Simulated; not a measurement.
```
CELL_PARAMETERS angstrom
      0.00042     5.56629     5.56677
      5.56656     0.00007     5.56713
      5.56719     5.56727    -0.00056
ATOMIC_POSITIONS crystal
  Si 0.00296 0.99685 0.00319
  Ge 0.00171 0.00144 0.49515
  Si 0.99833 0.49859 0.00452
  Si 0.99694 0.50320 0.49688
  Si 0.49700 0.99672 0.00327
  Si 0.50159 0.99525 0.50145
  Si 0.49858 0.50447 0.99866
  Ge 0.50312 0.50333 0.49669
  Si 0.12660 0.12647 0.12007
  Ge 0.12655 0.12661 0.62674
  Si 0.12498 0.62528 0.12499
  Ge 0.12182 0.62171 0.62824
  Ge 0.62515 0.12497 0.12502
  Ge 0.62169 0.12180 0.62827
  Si 0.62645 0.62660 0.12022
  Si 0.62654 0.62671 0.62664
```

The mixing enthalpy is taken against the end members in the diamond type, relaxed in the same cell and mesh.

Values marked by level come from PBE (plane waves to 420 eV, PAW); HSE06 (plane waves to 420 eV, PAW). Geometries and values that name no level are of the first. Spin–orbit coupling is left out; PBE gaps are too small against experiment. Its k-point mesh 4×4×4, Fermi–Dirac width 0.01 eV. HSE06 ran on meshes of its own (3×3×3); its edges and gaps are taken over the mesh and over extra points off it, mostly where PBE has its edges.

Give the composition and order of this alloy cell, and its volume, bond lengths, mixing enthalpy and gap.

A 16-atom cell of (Si,Ge) started in the diamond structure, site fractions Si 0.625, Ge 0.375, short-range order +0.07 in the first shell of the mixed sites (0 is random, a negative value favours unlike neighbours), space group P1 at the end.
The volume per atom comes out as 21.56 Å³ and the Ge–Si bonds is 2.419 Å on average, from 2.401 to 2.439 (14). The Si–Si bonds is 2.388 Å on average, from 2.369 to 2.403 (13), the Ge–Ge bonds is 2.448 Å on average, from 2.441 to 2.453 (5) and the mixing enthalpy per site of the mixed sublattice comes out as 18 meV. The departure of the mean lattice parameter from Vegard's line is -0.2 %. The PBE gap over the mesh and listed points off it is 0.39 eV and the HSE06 gap (3×3×3 mesh) is 0.95 eV.
